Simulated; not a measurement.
A periodic model of amorphous Hf18O35H:

```yaml
crystal:
  lattice:
    - [8.84010, 0.00000, 0.00000]
    - [0.00000, 8.84010, 0.00000]
    - [0.00000, 0.00000, 8.84010]
  atoms:
    - { symbol: Hf, position: [0.45530, 0.16960, 0.25848] }
    - { symbol: Hf, position: [0.84045, 0.38765, 0.45083] }
    - { symbol: Hf, position: [0.33216, 0.45106, 0.02964] }
    - { symbol: Hf, position: [0.38523, 0.07767, 0.90199] }
    - { symbol: Hf, position: [0.84038, 0.78723, 0.25116] }
    - { symbol: Hf, position: [0.13892, 0.84698, 0.00287] }
    - { symbol: Hf, position: [0.70332, 0.40616, 0.07077] }
    - { symbol: Hf, position: [0.66485, 0.00453, 0.53456] }
    - { symbol: Hf, position: [0.16476, 0.61824, 0.33220] }
    - { symbol: Hf, position: [0.19676, 0.18029, 0.53719] }
    - { symbol: Hf, position: [0.49571, 0.78247, 0.17057] }
    - { symbol: Hf, position: [0.74999, 0.04016, 0.92207] }
    - { symbol: Hf, position: [0.61846, 0.65044, 0.78694] }
    - { symbol: Hf, position: [0.98042, 0.82039, 0.64130] }
    - { symbol: Hf, position: [0.50220, 0.34184, 0.63477] }
    - { symbol: Hf, position: [0.34748, 0.81235, 0.58082] }
    - { symbol: Hf, position: [0.05461, 0.25354, 0.09056] }
    - { symbol: Hf, position: [0.93149, 0.48647, 0.81571] }
    - { symbol: O, position: [0.30744, 0.22844, 0.07513] }
    - { symbol: O, position: [0.72333, 0.41429, 0.65837] }
    - { symbol: O, position: [0.15591, 0.96489, 0.58729] }
    - { symbol: O, position: [0.82367, 0.66370, 0.69167] }
    - { symbol: O, position: [0.07979, 0.80071, 0.22925] }
    - { symbol: O, position: [0.15167, 0.67470, 0.55630] }
    - { symbol: O, position: [0.31549, 0.87484, 0.82149] }
    - { symbol: O, position: [0.59415, 0.15653, 0.05645] }
    - { symbol: O, position: [0.63717, 0.92035, 0.29094] }
    - { symbol: O, position: [0.16257, 0.42758, 0.21774] }
    - { symbol: O, position: [0.92124, 0.59073, 0.37315] }
    - { symbol: O, position: [0.31186, 0.23250, 0.73453] }
    - { symbol: O, position: [0.30217, 0.67192, 0.07694] }
    - { symbol: O, position: [0.49880, 0.39880, 0.19571] }
    - { symbol: O, position: [0.44405, 0.56749, 0.64988] }
    - { symbol: O, position: [0.60306, 0.83591, 0.94476] }
    - { symbol: O, position: [0.01324, 0.31331, 0.56578] }
    - { symbol: O, position: [0.12911, 0.12842, 0.30336] }
    - { symbol: O, position: [0.12503, 0.40860, 0.92564] }
    - { symbol: O, position: [0.04184, 0.70899, 0.85519] }
    - { symbol: O, position: [0.36272, 0.30905, 0.44675] }
    - { symbol: O, position: [0.68375, 0.63232, 0.17265] }
    - { symbol: O, position: [0.85799, 0.31702, 0.22861] }
    - { symbol: O, position: [0.85774, 0.26102, 0.93540] }
    - { symbol: O, position: [0.57619, 0.12030, 0.75143] }
    - { symbol: O, position: [0.12470, 0.06636, 0.95187] }
    - { symbol: O, position: [0.37413, 0.72089, 0.36339] }
    - { symbol: O, position: [0.36853, 0.96725, 0.12499] }
    - { symbol: O, position: [0.86269, 0.89501, 0.45412] }
    - { symbol: O, position: [0.57405, 0.82128, 0.62769] }
    - { symbol: O, position: [0.64915, 0.22691, 0.44574] }
    - { symbol: O, position: [0.83833, 0.99141, 0.71829] }
    - { symbol: O, position: [0.42023, 0.02176, 0.46925] }
    - { symbol: O, position: [0.52543, 0.45487, 0.90209] }
    - { symbol: O, position: [0.88775, 0.92057, 0.06302] }
    - { symbol: H, position: [0.11605, 0.01839, 0.29519] }
```

Methods: PBE, scalar-relativistic without spin-orbit coupling; r2SCAN, scalar-relativistic without spin-orbit coupling; HSE06, scalar-relativistic without spin-orbit coupling. Neutral PBE cell, which sets geometry, pressure and energy: sampling: a 2×2×2 Γ-centred mesh; Fermi-Dirac width 0.02 eV; collinear spin, started from a total moment of 1 μB. The usual formal charges leave 3 electrons over, so the level spacing at the Fermi energy parts defect or band states and needn't be the band gap. In the spin-polarised cell the level spacing at the Fermi energy can part levels of unlike spin. Exact exchange is cut at the faces of this 9 Å cell, which leaves hybrid gaps a finite-size error.

It comes from a melt-quench run on a machine-learned potential (CHGNet), relaxed afterwards by DFT. O atoms were pushed apart under 1.9 Å during the dynamics, to hinder bonds among them. The hot cell started wider than the set density and was brought back towards it in steps. It is the lowest in DFT energy of 4 quenches. It is a model cell: composition and starting density were chosen by hand, and all elements were melted together. No dispersion term was used. Its density started from a set value of 9.07 and ended at 9.07 g/cm³. The quench (nominally 760 K/ps over its main leg) was far faster than any real one, so the model tends to hold more defects than a real film. A cell of this size samples the disorder only roughly. The volume was held where the preparation left it. Cycles of charging lowered its energy after that relaxation.

### Question
Give the pressure, the energy against reference phases and the spacing of the highest filled and lowest empty levels.

### Answer

| Quantity | Result |
|---|---|
| Pressure on a 2×2×2 Γ-centred mesh | -1.31 GPa |
| Largest force and stress component on that mesh (the relaxation ran on the zone centre alone) | 0.32 eV/Å and 3.0 GPa |
| Energy relative to HfO2 (P2_1/c) + H2 gas + hcp Hf (lowest mix at this level among the phases computed, not always the ambient ones) | 0.228 eV/atom |
| Level spacing at the Fermi energy on a 2×2×2 Γ-centred mesh (PBE) | 0.21 eV |
| Level spacing at the Fermi energy at the zone centre (PBE) | 0.45 eV |
| Level spacing at the Fermi energy at the zone centre (r2SCAN) | 0.69 eV |
| Level spacing at the Fermi energy at the zone centre (HSE06) | 1.16 eV |
| Distance between the nearest levels spread over more than a fifth of the atoms or a third of the atoms of their main element (six at least) (PBE, zone centre) | 0.45 eV |
| Net moment | 1.00 μB |

### Question
At PBE and the zone centre, how localised are the states just below and above the Fermi level (participation number: the atoms over which a state spreads)?

### Answer
The highest filled state is spread over 10.0 atoms' worth, largest on Hf18, with weights by element (charge in smoothed Voronoi cells) Hf 0.62, O 0.38, H 0.00. The lowest empty state is spread over 13.2 atoms' worth, largest on Hf18, with weights by element (charge in smoothed Voronoi cells) Hf 0.62, O 0.37, H 0.00.

The level spacing changes from 0.45 eV at the zone centre to 0.21 eV on the 2×2×2 mesh, so it is a value of this cell and mesh.

Cut-offs for bonds: Hf-Hf 3.34 Å, Hf-O 2.96 Å, Hf-H 2.27 Å, O-O 1.58 Å, O-H 1.16 Å, H-H 0.90 Å. Two cations that share two anions don't count as bonded, nor two that share one unless they lie closer than Hf-Hf 3.25 Å.

Added carriers, by PBE, scalar-relativistic without spin-orbit coupling on the zone centre alone. Charged cells keep the cell fixed and stand in a uniform background, with no image correction, at a width of 0.01 eV; where the count is odd the moment is locked at 1 μB, unless the neutral cell bore moments. Each starts from the undistorted neutral geometry alone. PBE's self-interaction favours spread-out carriers, so it can miss traps that a hybrid finds.

### Question
What happens at PBE when the cell takes an extra electron and the atoms relax?

### Answer
Relaxation lowers the charged cell by 0.27 eV. The largest moves are Hf18 0.17 Å, Hf7 0.13 Å, O23 0.12 Å, O26 0.11 Å. Bonds broken: Hf18-O35. Made neutral again at that geometry, the cell lies +0.32 eV from the neutral start.

### Question
What happens at PBE when the cell takes a hole and the atoms relax?

### Answer
Relaxation lowers the charged cell by 0.38 eV. The largest moves are O35 0.23 Å, Hf18 0.20 Å, H54 0.19 Å, O22 0.16 Å. Bonds broken: Hf1-O36. Made neutral again at that geometry, the cell lies +0.31 eV from the neutral start.

### Question
What happens at PBE when the cell takes two holes and the atoms relax?

### Answer
Relaxation lowers the charged cell by 1.49 eV. The largest moves are Hf18 0.34 Å, O31 0.30 Å, Hf13 0.29 Å, H54 0.29 Å. The neutral cell had unpaired spins already, so no single level is told as the carrier's. Bonds broken: Hf9-O31, Hf13-O20. Made neutral again at that geometry, the cell lies +1.06 eV from the neutral start.

Ahead of the cycles of charging, a PBE run started with 1 μB on atoms that lack a bond or may hold spare charge kept moments, at no lower energy.
